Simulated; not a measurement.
Start from GaSe in the beta-GaS type structure (space group P6_3/mmc, No. 194; a = 3.7530 Å, c = 16.1176 Å; layered, stacked along the Cartesian z axis). Axes: x lies along a and z along c of the hexagonal cell.

The values are results of an electronic-structure code, r2SCAN+rVV10, PAW, cutoff 500 eV, spin-orbit coupling left out, earlier PAW set, not measurements.

Before the change:

Hole mass: 0.12 mₑ along c, 1.8 mₑ across (at Γ)
Valence-band top at Γ: 0.00, -1.26, -1.26 eV

Perturbation: the cell is compressed by 1.25 % along z with no lateral relaxation; the atoms relax in the strained cell.

Question: Predict the new hole mass and valence-band top at Γ.

Answer: The hole mass goes from 0.12 mₑ along c, 1.8 mₑ across (at Γ) to 0.11 mₑ along z, 1.5 mₑ across (at Γ); the valence-band top at Γ (three highest levels, from the VBM) becomes 0.00, -1.34, -1.34 eV (base: 0.00, -1.26, -1.26 eV).

The levels and masses belong to the bands next to the band gap. Effective masses come from finite differences of ±0.01 Å⁻¹. Whether these cells are dynamically stable was not tested.
